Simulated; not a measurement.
A zone-centre phonon calculation of Be3Ir (I4/mmm, 4 atoms in the cell) with the program.

Computed with LDA (PW92), default PAW files made with PBE (plane waves).

```
Be3Ir
1.0
   -1.62345     1.62345     3.60744
    1.62345    -1.62345     3.60744
    1.62345     1.62345    -3.60744
Be Ir
3 1
Direct
  0.75000   0.25000   0.50000
  0.25000   0.75000   0.50000
  0.50000   0.50000   0.00000
  0.00000   0.00000   0.00000
```

Reference input (self-consistent single point, DFT, LDA (PW92), plane waves, default PAW files made with PBE): basis.ecutwfc = 30.9 Ry; kpoints.mp_grid.grid = 14 14 14; hamiltonian.xc = lda; hamiltonian.pseudopotentials = {kind: paw} (the program's default PAW files); scf.occupations.method = fermi_dirac; scf.occupations.width = 0.0073 Ry. This run's input differs from it in these lines:

```diff
@@ -19,6 +19,5 @@
   occupations: { method: fermi_dirac, width: 0.0073 Ry }
-output:
-  forces: true
-  eigenvalues: true
-  stress: true
+  convergence: { dr2_threshold: 1.0e-03 eV }
+phonons:
+  method: dfpt
```

The program printed (abridged):

```
SCF iter   1: F=—  HF=-11929.895190 eV  |F-HF|=—  |Δ(HF+E_count)|=         —  Δρ=5.30e-3  dr2=9.92e-3  ethr=1.77e-3  ⟨swp⟩=5.1  Hψ=34831  notcnv=0
all-band conjugate gradients solve this SCF's bands
preconditioner: auto → Kerker (q_TF=auto, 2.509 Å⁻¹)
SCF iter   2: F=—  HF=-11929.893393 eV  |F-HF|=—  |Δ(HF+E_count)|=   1.80e-3  Δρ=3.29e-3  dr2=4.11e-3  ethr=4.31e-5  ⟨swp⟩=1.0  Hψ=10273  notcnv=0
SCF iter   3: F=—  HF=-11929.892034 eV  |F-HF|=—  |Δ(HF+E_count)|=   1.36e-3  Δρ=4.84e-4  dr2=1.10e-4  ethr=1.79e-5  ⟨swp⟩=2.1  Hψ=9539  notcnv=0
SCF iter   4: F=—  HF=-11929.892014 eV  |F-HF|=—  |Δ(HF+E_count)|=   1.92e-5  Δρ=1.79e-4  dr2=4.54e-6  ethr=4.76e-7  ⟨swp⟩=2.5  Hψ=9592  notcnv=0
iter 5 did not close the SCF: its close was put off for the readings that it lacked (scf_convergence_deferred on its scf_iter line)
SCF iter   5: F=-11929.892013 eV  HF=-11929.892013 eV  |F-HF|=6.19e-7  |Δ(HF+E_count)|=   1.12e-6  Δρ=4.05e-5  dr2=7.86e-7  ethr=1.97e-8  ⟨swp⟩=2.4  Hψ=11954  notcnv=0
SCF iter   6: F=-11929.892013 eV  HF=-11929.892013 eV  |F-HF|=4.67e-9  |Δ(HF+E_count)|=   1.53e-7  Δρ=7.24e-6  dr2=1.54e-8  ethr=3.42e-9  ⟨swp⟩=5.8  Hψ=37980  notcnv=0
SCF 1 converged in 6 iterations: F = -11929.892013 eV  dr2 = 1.54e-8
DFPT response loops at Γ: preconditioner auto → Kerker (q_TF=auto, 2.509 Å⁻¹) (partly filled bands, converged f_vac=0.000) …
Free energy (F): -11929.892013 eV
Internal energy: -11929.853741 eV  (E = F + TS)
E sigma→0 (E₀):  -11929.872877 eV
Entropy (-TS):   -0.038272 eV (-9.568 meV/atom)
Fermi energy:    14.011442 eV
--- Phonons (Γ-DFPT): 6 representative perturbations + reference, on 428 of 2744 k-points (Σ response iterations 14) ---
  k mesh reduced under 4 symmetry operations, with k and −k counted as one. Each operation leaves every solved displacement unchanged or reverses it
  ASR residual: 4.058e-3 → 0.000e0 eV/Å²; symmetrization residual: 2.601e-7 eV/Å²
  ASR residual per site (eV/Å²): 1.92e-3 1.92e-3 2.68e-3 4.06e-3
  Γ frequencies (cm⁻¹): 0.00 0.00 0.00 109.61 356.12 356.12 447.49 492.23 492.23 529.79 538.29 538.29
  non-analytic LO–TO correction: not included (Born effective charges unavailable; polar crystals: no LO–TO splitting at Γ)
```

The run converged in 6 iterations.  The full log also holds: “iter 5 did not close the SCF: its close was put off for the readings that it lacked (scf_convergence_deferred on its scf_iter line)”.

Summary of the result:
```
Quantity                                                                                                Result
--------------------------------------------------------  ----------------------------------------------------
Free energy E − TS (on the zero of these files)                                                 -11929.8920 eV
Fermi level (on the code's own zero)                                                                  14.01 eV
Zone-centre frequencies (cm⁻¹; negative means imaginary)  0, 0, 0, 110, 356, 356, 447, 492, 492, 530, 538, 538
```

The starting cell comes from a database of computed structures (which also holds hypothetical and non-ambient phases and stackings), without a prior relaxation at this level. Its lattice was rescaled by up to half a per cent. Spin polarisation is off.

Cost on one core of a shared machine: roughly 2 min.

Keys are those of the program.
